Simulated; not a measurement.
Here is the system, TlBr in a rocksalt-type cell stretched along [111] (bulk TlBr normally takes the CsCl structure):

```yaml
crystal:
  lattice:
    - [4.55495, 1.37747, 1.37747]
    - [1.37747, 4.55495, 1.37747]
    - [1.37747, 1.37747, 4.55495]
  atoms:
    - { symbol: Tl, position: [0.00000, 0.00000, 0.00000] }
    - { symbol: Br, position: [0.50000, 0.50000, 0.50000] }
```

Computed with r2SCAN+D4 with spin-orbit coupling, rigid bands (plane waves, PAW). Condition of this run: uniaxial stress along [111] of -1 GPa (compression positive) (the target of the relaxation). How the cell was made: cell and atoms relaxed with r2SCAN+d4, then loaded as said.

### Question
Predict the electron conductivity mass (n e² τ/σ) at 300 K, with σ taken as the diagonal element along the Cartesian x axis. Is the mass the same in all directions?

### Answer
0.34 mₑ, and the same along y and z. It isn't the same in all directions: it is lighter along [111] than across it.

### Question
What conductivity effective mass do dilute holes have at 300 K, again from the diagonal element along x?

### Answer
0.43 mₑ.

### Question
And the band gap?

### Answer
1.79 eV at this level; semilocal functionals usually fall short of the measured gap.

Rigid bands, one relaxation time for all states, no polarons. Geometry: cell and atoms relaxed with r2SCAN+D4.
